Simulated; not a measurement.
# A computed series for Sr: element substitutions

Take Sr in the fcc (Cu type) structure (space group Fm-3m, No. 225) as the base.

```xyz
1
Lattice="0.0000 2.9613 2.9613 2.9613 0.0000 2.9613 2.9613 2.9613 0.0000" Properties=species:S:1:pos:R:3 pbc="T T T"
Sr     0.0000     0.0000     0.0000
```

Each row replaces one element on all its sites; cell and atoms are relaxed.

Levels (PAW): PBEsol (420 eV, no spin-orbit coupling); r2SCAN (500 eV, no spin-orbit coupling).

Pressures by level, all at the geometries relaxed with PBEsol:

```tsv
case	PBEsol	r2SCAN
base	0.0 GPa	1.2 GPa
Sr → Be	0.0 GPa	1.4 GPa
Sr → Ca	0.0 GPa	1.2 GPa
Sr → Mg	0.0 GPa	0.1 GPa
```

Single points use the geometry relaxed with PBEsol. Their cutoffs differ, which shifts pressures a little. No phonon test of stability was made. As relaxed here, Be is a hypothetical phase, not in the database extracts checked. For Mg in this form, whether it has been made was not checked. This is not the structure that Mg has at room temperature and ambient pressure.
